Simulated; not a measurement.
Antifluorite K2Se was calculated with G0W0@PBEsol (plane waves, hard PAW, contour deformation, complete-basis limit).

Numerical settings: largest k mesh 6×6×6 (not extrapolated in the mesh).

Cell (measured lattice):

```cif
data_K8Se4
_chemical_formula_sum 'K8 Se4'
_space_group_name_H-M_alt 'Fm-3m'
_space_group_IT_number 225
_space_group_name_Hall '-F 4 2 3'
_cell_length_a 7.67600
_cell_length_b 7.67600
_cell_length_c 7.67600
_cell_angle_alpha 90.000
_cell_angle_beta 90.000
_cell_angle_gamma 90.000
loop_
_atom_site_label
_atom_site_type_symbol
_atom_site_symmetry_multiplicity
_atom_site_Wyckoff_symbol
_atom_site_fract_x
_atom_site_fract_y
_atom_site_fract_z
_atom_site_occupancy
K1 K 8 c 0.25000 0.25000 0.25000 1
Se1 Se 4 a 0.00000 0.00000 0.00000 1
```
(The calculation used a cell of 3 atoms; values per cell refer to that cell.)

Question: What does this level give for the band gap?

Answer: 
* **band gap**: 3.70 eV (indirect)

Note: the correction to the complete basis was taken at k points off the band edges; cell and atoms aren't relaxed at this level; the gap holds a correction of +0.12 eV to the complete basis, taken at k points off the band edges.

Spin–orbit coupling is not included.

The computed numbers hold no vibrational or temperature effects.
